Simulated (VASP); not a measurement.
MgSe: transverse stress against strain

MgSe (rock salt, Fm-3m, 20.209 Å³/atom and stress up to 0.01 GPa in the relaxed cell, cube axes along x, y and z) under a strain ε along a cube axis (axis z), the other axes held. PBEsol in VASP (plane waves, PAW), 480 eV, 10×10×10 Γ-centred mesh, Gaussian smearing 0.05 eV; ions are relaxed, or left where forces stay under 0.02 eV/Å, within the symmetry of each cell. Stress is positive for a compressed cell.

Here s stands for strain and y for stress xx.

| strain (%) | stress xx (GPa) |
|---|---|
| -3.00 | ? |
| -1.50 | 0.55 |
| -1.00 | 0.37 |
| -0.50 | 0.19 |
| 0.00 | 0.01 |
| 0.50 | -0.16 |
| 1.00 | -0.32 |
| 1.50 | -0.48 |

Taking a straight line for y over the 7 complete rows: Means: s 0, y 0.023. About the means, the sum of products is -2.4100 and the sum of squares of s is 7.0000; the slope is their ratio. Least squares gives y = 0.023 - 0.3443·s. Residuals (row less fit): 0.011, 0.003, -0.005, -0.013, -0.011, 0.001, 0.013; standard error 0.011 (degrees of freedom: 5). The slope gives the elastic constant C12 = 34.4 ± 0.4 GPa (± standard error of the fit, which holds the terms cut off).

Task: Predict the withheld y at s = -3.00 from the fit, and compare with the calculation.

Result: y = 0.023 - 0.3443 × (-3.0) = 1.056 GPa. The calculation gives 1.12 GPa, 0.064 GPa above the prediction (4.0 % of the range of y in the table). The row lies outside the fitted rows, so this is an extrapolation. From the scatter of the fitted rows alone, a prediction at this place has a standard error of 0.017 GPa, so the miss is 3.8 times that.

A polynomial of degree 2 through the 12 other runs of the series gives 1.12 there, so most of the miss is curvature that the fit leaves out. Rows are the converged runs of the series near zero and its far end, less any whose ions stayed unrelaxed beside relaxed ones; series whose fitted rows scatter by over a few per cent of the range, as at a crossing or softening among them, aren't shown in this form. Most that stay on the fit to the last digits aren't either.
